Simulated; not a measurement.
```xyz
87
Lattice="13.1419 0.0000 0.0000 -6.5710 11.3812 0.0000 0.0000 0.0000 27.5200" Properties=species:S:1:pos:R:3 pbc="T T T"
Se     1.6435     0.9476     8.9767
Se     0.0088     3.7843     8.9607
Se    -1.6473     6.6276     8.9448
Se    -3.2981     9.4814     8.9607
Se     4.9215     0.9575     8.9709
Se     3.2986     3.7947     8.9710
Se     1.6549     6.6408     8.9448
Se    -0.0077     9.4940     8.9448
Se     8.2062     0.9593     8.9710
Se     6.5710     3.7937     8.9812
Se     4.9394     6.6403     8.9709
Se     3.2892     9.4967     8.9607
Se    11.4995     0.9496     8.9767
Se     9.8520     3.7834     8.9709
Se     8.2080     6.6271     8.9710
Se     6.5698     9.4841     8.9767
W      0.0032     1.8961    10.6600
W     -1.6358     4.7341    10.6393
W     -3.2839     7.5775    10.6394
W     -4.9305    10.4304    10.6600
W      3.2828     1.9011    10.6619
W      1.6506     4.7485    10.6394
W      0.0000     7.5875    10.6171
W     -1.6532    10.4308    10.6393
W      6.5627     1.8975    10.6641
W      4.9329     4.7490    10.6641
W      3.2890     7.5975    10.6393
W      1.6333    10.4364    10.6394
W      9.8541     1.8924    10.6619
W      8.2173     4.7347    10.6641
W      6.5760     7.5877    10.6619
W      4.9272    10.4360    10.6600
Se     1.6440     0.9473    12.3480
Se     0.0140     3.8038    12.3260
Se    -1.6285     6.6330    12.3052
Se    -3.2838     9.4672    12.3260
Se     4.9170     0.9378    12.3407
Se     3.2848     3.8081    12.3409
Se     1.6408     6.6544    12.3052
Se    -0.0124     9.4750    12.3052
Se     8.2016     0.9406    12.3409
Se     6.5710     3.7937    12.3560
Se     4.9246     6.6541    12.3407
Se     3.2698     9.4914    12.3260
Se    11.4995     0.9501    12.3480
Se     9.8713     3.7894    12.3407
Se     8.2265     6.6325    12.3409
Se     6.5693     9.4838    12.3480
S      0.0000     0.0000    15.5724
S     -1.0235     3.5135    15.5921
S     -2.0182     7.0245    15.6196
S     -3.0164    10.5108    15.5921
S      2.5141     2.6212    15.5746
S      1.4967     6.1212    15.6196
S      0.5215     9.6168    15.6196
S      6.0795     1.7416    15.5625
S      5.0394     5.2454    15.5625
S      4.0399     8.7381    15.5921
S      9.6148     0.8667    15.5746
S      8.5939     4.3942    15.5625
S      7.5839     7.8933    15.5746
Sn     2.0238     0.5863    17.0635
Sn     1.0055     4.0819    17.0918
Sn     0.0000     7.5875    17.1320
Sn    -1.0024    11.0951    17.0862
Sn     4.5517     3.2074    17.0490
Sn     3.5389     6.7018    17.0862
Sn     2.5332    10.2111    17.0918
Sn     8.0884     2.3382    17.0490
Sn     7.0728     5.8356    17.0490
Sn     6.0668     9.3354    17.0635
Sn    11.6222     1.4595    17.0635
Sn    -2.5365     4.9656    17.0862
Sn    -3.5387     8.4695    17.0918
S     -5.0575     9.9314    18.5623
S      0.4988     2.0356    18.5623
S     -0.5182     5.5336    18.5931
S     -1.5196     9.0632    18.5931
S      4.0464     1.1813    18.5565
S      3.0410     4.6553    18.5660
S      2.0378     8.1657    18.5931
S      7.5898     0.3059    18.5660
S      6.5710     3.7937    18.5405
S      5.5708     7.2863    18.5565
S      4.5586    10.7954    18.5623
S     10.0957     2.9136    18.5565
S      9.0821     6.4200    18.5660
```

Level of theory: PBE+D3(BJ) (plane waves to 420 eV, PAW). Scalar-relativistic, without spin–orbit coupling; with elements this heavy it can move edges by tenths of an eV. Its k-point mesh 3×3×1, Fermi–Dirac width 0.01 eV. A dipole correction is on.

### Question
Name the layers and their stacking, and give its binding, gap and band alignment.

### Answer
SnS2 (√13×√13) on WSe2 (4×4), twisted by 166.1° (WSe2 trigonal-prismatic (1H); SnS2 octahedral (1T); layers strained to one cell).
- step of the vacuum level across the stack (top less bottom) = +0.14 eV
- in-plane strain of SnS2 against the same sheet relaxed alone = -0.5 %
- interaction energy of the frozen layers = -21.7 meV/Å²
- interaction energy without the D3 term at this geometry = +4.6 meV/Å²
- PBE gap over the mesh and listed points off it = 0.02 eV
- valence and conduction edges under the vacuum level of the lower face = 5.07 and 5.04 eV
- valence and conduction offsets, upper less lower, from the shift of the potential inside the sheets = -1.58 and -1.64 eV
- pair of offsets from the separate layers' vacuum levels = -1.70 and -1.76 eV
- alignment = type II (staggered), but only by the 0.02 eV gap, so on the verge of type III (broken gap). The separate layers' vacuum levels would already give type III, and spin–orbit coupling, left out here, raises WSe2's valence edge at K and so favours it too
